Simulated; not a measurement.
Start of a relaxation of (MgTe)6/(ZnTe)6 zinc blende (001) superlattice on GaSb (MgTe held in this type, which need not be the stable form):

```yaml
crystal:
  lattice:
    - [4.39963, 0.00000, 0.00000]
    - [0.00000, 4.39963, 0.00000]
    - [0.00000, 0.00000, 38.47770]
  atoms:
    - { symbol: Mg, position: [0.00000, 0.00000, 0.00000] }
    - { symbol: Te, position: [0.50000, 0.00000, 0.04348] }
    - { symbol: Mg, position: [0.50000, 0.50000, 0.08697] }
    - { symbol: Te, position: [0.00000, 0.50000, 0.13045] }
    - { symbol: Mg, position: [0.00000, 0.00000, 0.17393] }
    - { symbol: Te, position: [0.50000, 0.00000, 0.21742] }
    - { symbol: Mg, position: [0.50000, 0.50000, 0.26090] }
    - { symbol: Te, position: [0.00000, 0.50000, 0.30439] }
    - { symbol: Mg, position: [0.00000, 0.00000, 0.34787] }
    - { symbol: Te, position: [0.50000, 0.00000, 0.39135] }
    - { symbol: Mg, position: [0.50000, 0.50000, 0.43484] }
    - { symbol: Te, position: [0.00000, 0.50000, 0.47832] }
    - { symbol: Zn, position: [0.00000, 0.00000, 0.51817] }
    - { symbol: Te, position: [0.50000, 0.00000, 0.55802] }
    - { symbol: Zn, position: [0.50000, 0.50000, 0.59787] }
    - { symbol: Te, position: [0.00000, 0.50000, 0.63772] }
    - { symbol: Zn, position: [0.00000, 0.00000, 0.67757] }
    - { symbol: Te, position: [0.50000, 0.00000, 0.71742] }
    - { symbol: Zn, position: [0.50000, 0.50000, 0.75727] }
    - { symbol: Te, position: [0.00000, 0.50000, 0.79712] }
    - { symbol: Zn, position: [0.00000, 0.00000, 0.83697] }
    - { symbol: Te, position: [0.50000, 0.00000, 0.87682] }
    - { symbol: Zn, position: [0.50000, 0.50000, 0.91667] }
    - { symbol: Te, position: [0.00000, 0.50000, 0.95652] }
```

Calculation: PBE (plane waves to 420 eV, PAW). No spin–orbit coupling. Its k-point mesh 6×6×1, Fermi–Dirac width 0.01 eV.

Held fixed: cell quantities a, b, angles; free forces relaxed under 0.02 eV/Å.

**Question.** What does it relax into, and how much energy is released?

**Answer.** The energy falls by 0.047 eV, and the end has space group P-4m2, which the start had and the run cannot lower.

```yaml
crystal:
  lattice:
    - [4.39963, 0.00000, 0.00000]
    - [0.00000, 4.39963, 0.00000]
    - [0.00000, 0.00000, 39.00738]
  atoms:
    - { symbol: Mg, position: [0.00000, 0.00000, 0.99747] }
    - { symbol: Te, position: [0.50000, 0.00000, 0.04142] }
    - { symbol: Mg, position: [0.50000, 0.50000, 0.08540] }
    - { symbol: Te, position: [0.00000, 0.50000, 0.12940] }
    - { symbol: Mg, position: [0.00000, 0.00000, 0.17341] }
    - { symbol: Te, position: [0.50000, 0.00000, 0.21742] }
    - { symbol: Mg, position: [0.50000, 0.50000, 0.26143] }
    - { symbol: Te, position: [0.00000, 0.50000, 0.30543] }
    - { symbol: Mg, position: [0.00000, 0.00000, 0.34943] }
    - { symbol: Te, position: [0.50000, 0.00000, 0.39341] }
    - { symbol: Mg, position: [0.50000, 0.50000, 0.43737] }
    - { symbol: Te, position: [0.00000, 0.50000, 0.48147] }
    - { symbol: Zn, position: [0.00000, 0.00000, 0.52089] }
    - { symbol: Te, position: [0.50000, 0.00000, 0.56031] }
    - { symbol: Zn, position: [0.50000, 0.50000, 0.59962] }
    - { symbol: Te, position: [0.00000, 0.50000, 0.63893] }
    - { symbol: Zn, position: [0.00000, 0.00000, 0.67818] }
    - { symbol: Te, position: [0.50000, 0.00000, 0.71742] }
    - { symbol: Zn, position: [0.50000, 0.50000, 0.75666] }
    - { symbol: Te, position: [0.00000, 0.50000, 0.79591] }
    - { symbol: Zn, position: [0.00000, 0.00000, 0.83521] }
    - { symbol: Te, position: [0.50000, 0.00000, 0.87453] }
    - { symbol: Zn, position: [0.50000, 0.50000, 0.91395] }
    - { symbol: Te, position: [0.00000, 0.50000, 0.95337] }
```
